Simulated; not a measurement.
**Pressure series in FeS2**

Consider FeS$_{2}$ (space group Pnnm, No. 58; a = 4.4388 Å, b = 5.4094 Å, c = 3.3897 Å; non-magnetic).

Cell and atoms are relaxed at each pressure.

Levels (PAW): PBE (420 eV, no spin-orbit coupling); PBEsol (420 eV, no SOC).

The base cell above is that of PBE; each level relaxes its own structures.

```csv
case,"shift of the gap caused by the change, PBE","shift of the gap caused by the change, PBEsol"
pressure −2 GPa,-0.03 eV,-0.03 eV
pressure −1 GPa,-0.01 eV,-0.01 eV
pressure 3 GPa,+0.04 eV,+0.04 eV
pressure 7 GPa,+0.09 eV,+0.09 eV
pressure 15 GPa,+0.18 eV,+0.17 eV
pressure 30 GPa,+0.28 eV,+0.19 eV
pressure 50 GPa,+0.28 eV,+0.14 eV
pressure 75 GPa,+0.19 eV,+0.07 eV
pressure 100 GPa,+0.11 eV,-0.02 eV
```

The two levels differ by at most about 0.13 eV. They disagree on the order of pressure 50 GPa and pressure 15 GPa and of 5 more pairs.

Load acts through the strain it causes; cell and atoms are relaxed under it. No phonon test of stability was made. Competing high-pressure phases were not computed. Starting moments died away, wholly or in part, for the base; another magnetic solution may exist. The final runs are not spin-polarised.
